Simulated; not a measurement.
# Response to strain in SiS2

The reference is SiS₂ (space group I-42d, No. 122; a = 5.5559 Å, c = 8.6945 Å). Axes: x, y, z lie along a, b, c of the conventional cell.

Strains are applied to the cell and any free atomic positions relax; under biaxial strain the out-of-plane vector relaxes too.

The values are results of r2SCAN, no spin-orbit coupling, earlier PAW set, not measurements.

Notes on the quantities. energy relative to the base: free energy F; pressure: mean of the normal stresses, compression positive.

| variant | gap character | energy relative to the base | band gap | pressure |
|---|---|---|---|---|
| base | indirect, S₀ → Γ | 0 meV/atom | 3.54 eV | 0.00 GPa |
| biaxial strain −1.06 %, plane normal [001], relaxed out of plane | indirect, S₀ → Γ | +0.4 meV/atom | 3.47 eV | 0.18 GPa |
| biaxial strain +4.43 %, plane normal [001], relaxed out of plane | indirect, S → Γ | [?] | [?] | [?] |
| uniaxial strain ε_xx = −0.38 % | indirect, Σ₀ → Γ | +0.1 meV/atom | 3.52 eV | 0.11 GPa |
| tensor shear ε_yz = −0.50 % | indirect, C → Γ | +0.3 meV/atom | 3.54 eV | 0.01 GPa |

### Question
Complete the table.

### Answer

- biaxial strain +4.43 %, plane normal [001], relaxed out of plane, energy relative to the base: +7.3 meV/atom
- biaxial strain +4.43 %, plane normal [001], relaxed out of plane, band gap: 3.80 eV
- biaxial strain +4.43 %, plane normal [001], relaxed out of plane, pressure: -0.79 GPa

Gaps are read on the SCF mesh and a high-symmetry path. No phonon test of stability was made. Labels are those of the standard path for the cell's own space group. In the I-42d cells S and S₀ are equivalent points, so a change between them is no shift of the band edge.
